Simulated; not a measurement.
The parent structure is KNbO3 in the cubic perovskite structure (space group Pm-3m, No. 221; a = 3.986 Å). Axes: x, y, z lie along the cube axes.

Modification: the cell is compressed by 3.62 % along x with no lateral relaxation; the atoms relax in the strained cell.

Levels (PAW): PBEsol (420 eV, no spin-orbit coupling); r2SCAN (500 eV, no spin-orbit coupling); HSE06 (420 eV, no spin-orbit coupling).

At the geometry relaxed with PBEsol, these levels gave the following band gaps, in shuffled order: (a) 2.88 eV, (b) 1.55 eV, (c) 1.99 eV.

Match each gap to its level.

(a) HSE06; (b) PBEsol; (c) r2SCAN.

Single points use the geometry relaxed with PBEsol. HSE06 gaps are upper bounds (no full band path). Stability against distortions was not tested. Many cubic perovskites are stable only at high temperature; tilts and polar distortions were not tested. This is not the structure that KNbO3 has at room temperature and ambient pressure.
